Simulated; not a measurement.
4H silicon carbide: the defect Si on the C site + C on the Si site

Method: PBE, PAW (plane waves to 420 eV). A 3×2×1 supercell of 96 sites was used; the energies come from a 2×2×2 shifted sampling of its zone. Sites at the start: the C(k) site; Si(h) 1.90 Å away. Charged cells carry a point-charge image correction with potential alignment at far atoms. Dielectric constants: PBE linear response of the host. Host gap at this level: 2.23 eV. Finite-size and sampling errors can reach tenths of an eV here. PBE underestimates the host's gap, which shifts levels and can delocalise carriers. Spin–orbit coupling is left out. Each state is the lowest found from its start.

Formation energies E_f are given with the Fermi level at the valence-band maximum. No atoms are exchanged, so E_f doesn't depend on chemical potentials.

```
charge         moment (μB)  largest move off a lattice site (Å)  image correction with alignment (eV)  E_f, C-rich (eV)  E_f, Si-rich (eV)
------  ------------------  -----------------------------------  ------------------------------------  ----------------  -----------------
+1†                    1.0                                 0.32                                  0.15                 –                  –
0       not spin-polarised                                 0.30                                  0.00              5.42               5.42
−1*               quenched                                 0.30                                     –                 –                  –
```

* At this level the carrier isn't localised at the defect: at charge −1 electrons occupy the conduction band. Such a state is shallow or no state of the defect, and this cell gives it no level.

† Not settled in this cell, so no level is given: charge +1: level within 0.1 eV of a band edge or past it.

Starting moments that weren't kept: charge −1 began with 1 μB and ended with 0.0.

Flagged in the runs: a host whose relaxation on this sampling wasn't shown to rest.

All states together cost roughly 60 core-minutes.
